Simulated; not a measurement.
Start of a relaxation of (Si)13/(ZnS)1 zinc blende (110) superlattice on Si:

```xyz
28
Lattice="3.8690 0.0000 0.0000 0.0000 5.4673 0.0000 0.0000 0.0000 27.0713" Properties=species:S:1:pos:R:3 pbc="T T T"
Si     0.0000     0.0000     0.0000
Si     1.9345     1.3668     0.0000
Si     1.9345     2.7337     1.9345
Si     0.0000     4.1005     1.9345
Si     0.0000     0.0000     3.8690
Si     1.9345     1.3668     3.8690
Si     1.9345     2.7337     5.8036
Si     0.0000     4.1005     5.8036
Si     0.0000     0.0000     7.7381
Si     1.9345     1.3668     7.7381
Si     1.9345     2.7337     9.6726
Si     0.0000     4.1005     9.6726
Si     0.0000     0.0000    11.6071
Si     1.9345     1.3668    11.6071
Si     1.9345     2.7337    13.5417
Si     0.0000     4.1005    13.5417
Si     0.0000     0.0000    15.4762
Si     1.9345     1.3668    15.4762
Si     1.9345     2.7337    17.4107
Si     0.0000     4.1005    17.4107
Si     0.0000     0.0000    19.3452
Si     1.9345     1.3668    19.3452
Si     1.9345     2.7337    21.2797
Si     0.0000     4.1005    21.2797
Si     0.0000     0.0000    23.2142
Si     1.9345     1.3668    23.2142
Zn     1.9345     2.7337    25.1428
S      0.0000     4.1005    25.1428
```

Computed with PBE (plane waves to 420 eV, PAW). Spin–orbit coupling is left out. Its k-point mesh 6×5×1, Fermi–Dirac width 0.01 eV.

Held fixed: cell quantities a, b, angles; free forces relaxed under 0.02 eV/Å.

### Question
What does it relax into, and how much energy is released?

### Answer
The energy falls by 0.203 eV, and the end has space group Pmm2, which the start had and the run cannot lower.

```xyz
28
Lattice="3.8690 0.0000 0.0000 0.0000 5.4673 0.0000 0.0000 0.0000 27.0914" Properties=species:S:1:pos:R:3 pbc="T T T"
Si     0.0000     0.0866     0.0377
Si     1.9345     1.4352     0.0100
Si     1.9345     2.6975     1.9840
Si     0.0000     4.0587     1.8999
Si     0.0000    -0.0227     3.8470
Si     1.9345     1.3421     3.9057
Si     1.9345     2.7072     5.8299
Si     0.0000     4.0736     5.7932
Si     0.0000    -0.0261     7.7357
Si     1.9345     1.3405     7.7569
Si     1.9345     2.7073     9.6859
Si     0.0000     4.0739     9.6762
Si     0.0000    -0.0268    11.6158
Si     1.9345     1.3400    11.6158
Si     1.9345     2.7073    13.5456
Si     0.0000     4.0739    13.5553
Si     0.0000    -0.0261    15.4959
Si     1.9345     1.3405    15.4747
Si     1.9345     2.7072    17.4016
Si     0.0000     4.0736    17.4384
Si     0.0000    -0.0227    19.3846
Si     1.9345     1.3421    19.3259
Si     1.9345     2.6975    21.2475
Si     0.0000     4.0587    21.3317
Si     0.0000     0.0866    23.1939
Si     1.9345     1.4352    23.2216
Zn     1.9345     2.8024    25.1615
S      0.0000     4.3439    25.1615
```
